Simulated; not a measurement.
**A computed series for Cs2NaBiF6: pressure series**

Base system: Cs2NaBiF6 (space group Fm-3m, No. 225; a = 9.352 Å).

Cell and atoms are relaxed at each pressure.

The values are results of an electronic-structure code, PBE, PAW, cutoff 420 eV, scalar-relativistic without spin-orbit coupling, not measurements.

| case | smallest direct gap | band gap | density |
|---|---|---|---|
| base | 5.16 eV | 5.03 eV | 4.97 g/cm³ |
| pressure −2 GPa | … | … | … |
| pressure −1 GPa | 5.10 eV | 5.00 eV | 4.78 g/cm³ |
| pressure 0.3 GPa | 5.18 eV | 5.04 eV | 5.02 g/cm³ |
| pressure 0.7 GPa | 5.20 eV | 5.05 eV | 5.08 g/cm³ |
| pressure 1.5 GPa | 5.23 eV | 5.06 eV | 5.20 g/cm³ |
| pressure 3 GPa | 5.29 eV | 5.06 eV | 5.39 g/cm³ |
| pressure 5 GPa | 5.35 eV | 5.05 eV | 5.61 g/cm³ |
| pressure 7.5 GPa | 5.41 eV | 5.04 eV | 5.85 g/cm³ |
| pressure 10 GPa | 5.46 eV | 5.02 eV | 6.06 g/cm³ |

Task: Some entries are withheld; estimate them.

Result: 
- pressure −2 GPa, smallest direct gap: 5.01 eV
- pressure −2 GPa, band gap: 4.93 eV
- pressure −2 GPa, density: 4.54 g/cm³

Spin-orbit coupling, missing from the scalar runs, can matter with Bi. Load acts through the strain it causes; cell and atoms are relaxed under it. Whether these cells are dynamically stable was not tested. No other phases were tried under pressure.
